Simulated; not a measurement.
The reference is SnS₂ in the 2H-MoS2 type structure (space group P6_3/mmc, No. 194; a = 3.589 Å, c = 11.889 Å; a hypothetical phase, not in the database extracts checked; layered, stacked along the Cartesian z axis). Axes: x lies along a and z along c of the hexagonal cell.

All numbers come from PBE-D3(BJ) (PAW; 420 eV plane waves; spin-orbit coupling left out), earlier PAW set.

Before the change:

The shortest interatomic distance is 2.626 Å and the band gap is zero.

Perturbation: uniaxial stress, 0.5 GPa tension along z, with the cell and atoms free to relax against it.

Predict the new shortest interatomic distance.

The shortest interatomic distance is nearly the same (2.624 Å, against 2.626 Å before).

Estimate the effect on the energy relative to the base.

The energy rises by 0.7 meV/atom.

Estimate the effect on the band gap.

The band gap is still zero within the smearing, but the bands, which overlapped by 0.18 eV before, now barely separate (by 0.01 eV).

Load acts through the strain it causes; cell and atoms are relaxed under it. Stability under load was not tested beyond the relaxation. The final runs are not spin-polarised. Gaps under 0.05 eV, about the width of the smearing, are given as zero. The zero or small gap of SnS2 can change with the level of theory.
